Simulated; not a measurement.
Functionals compared on OH on monolayer 1H WSe2, one in a 3x3 cell, started at the site 'bridge Se-Se (span 3.3 Å)', in the program (plane waves, PAW). The structure was relaxed with PBE; the other rows are single points on it, each with its references at the same level. Cutoff 420 eV (500 eV for r2SCAN). The points keep PBE's geometry, so the relaxation of a polaron and the settling of charge on one site are left out.

Host crystal: monolayer 1H WSe2, with a band gap (PBE, scalar-relativistic without spin-orbit coupling).

Slab: 29 atoms; k 2x2x1, smearing 0.01 eV, dipole-corrected; 1 atoms held, the rest relaxed; no symmetry held; spin-polarised, ending with about 1.0 μB a cell; orders that need a larger cell were not tried, no spin-orbit, no U, no dispersion correction. At the end it is bonded to Se. In PBE it is, or lies within 0.03 eV of, the lowest of the starts that converged. These notes are the PBE run's. r2SCAN: The program's check for a lower electronic state was not made. Adsorption energies are against H2O(g) − ½ H2(g). A negative adsorption energy means that the adsorbate is more stable on the surface than in its reference.

| functional | adsorption energy (eV) | magnetic moment of the cell (μB) |
|---|---|---|
| PBE | 2.44 | 1.00 |
| RPBE | 2.51 | 1.00 |
| r2SCAN | 2.49 | 1.00 |

The program is a first-principles code.
